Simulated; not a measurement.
Subject: the energy of one form of Hf over another. The value is E(A) − E(B), in meV per atom.

A: Hf (bcc, Im-3m), 1 atom in the cell; this is a cell from a database of computed structures that this text hasn't matched to a measured one, k-point mesh 24×24×24 on the run's own vectors.
```
Hf
1.0
   -1.77460     1.77460     1.77460
    1.77460    -1.77460     1.77460
    1.77460     1.77460    -1.77460
Hf
1
Direct
  0.00000   0.00000   0.00000
```

B: Hf (hcp, P6₃/mmc), 2 atoms in the cell, k-point mesh 24×24×12 on the run's own vectors.
```
CELL_PARAMETERS angstrom
      3.20450     0.00000     0.00000
     -1.60225     2.77518     0.00000
      0.00000     0.00000     5.07234
ATOMIC_POSITIONS crystal
  Hf 0.33333 0.66667 0.25000
  Hf 0.66667 0.33333 0.75000
```

Plane-wave PAW calculations with the program, its default PAW set, cutoff 420 eV. The structures are at rest with PBE. Neutral cells; Fermi-Dirac smearing of at most 0.10 eV in the solids, energies taken to zero width. A dispersion term (D3(BJ), or D4 for r2SCAN) was computed beside these levels and is taken off wherever the name lacks it. Nuclei at rest; no vibrational terms. The runs are scalar-relativistic, without spin-orbit coupling. No phonons were computed, so the higher form may be unstable once its symmetry is let go.

**Question.** Predict the value from PBE.

**Answer.** 179 meV/atom for A less B, so Hf (hcp, P6₃/mmc) (B) lies lower.
